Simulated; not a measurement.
Base system: W in the bcc (W type) structure (space group Im-3m, No. 229; a = 3.154 Å; relaxed with 0.1 eV smearing).

Structures relaxed with PBEsol/PAW, no spin-orbit coupling.

Base:

Simulated powder pattern, Cu Kα1, λ = 1.54056 Å (kinematic, ideal powder, no thermal factors, no anomalous dispersion; the 14 strongest lines at most, above 2 %, up to 2θ = 90°):

| 2θ (°) | I/Imax (%) | hkl |
|---|---|---|
| 40.41 | 100 | (110) |
| 58.47 | 17 | (200) |
| 73.48 | 36 | (211) |
| 87.37 | 12 | (220) |

Now apply this change: an isotropic linear strain of −1.50 %, atoms relaxed at fixed cell.

After the change:

Simulated powder pattern, Cu Kα1, λ = 1.54056 Å (kinematic, ideal powder, no thermal factors, no anomalous dispersion; the 14 strongest lines at most, above 2 %, up to 2θ = 90°):

| 2θ (°) | I/Imax (%) | hkl |
|---|---|---|
| 41.05 | 100 | (110) |
| 59.45 | 17 | (200) |
| 74.79 | 36 | (211) |
| 89.05 | 12 | (220) |

The indices refer to the base's conventional cell; one index is shown for lines that coincide.

Stability against distortions was not tested. The final runs are not spin-polarised.
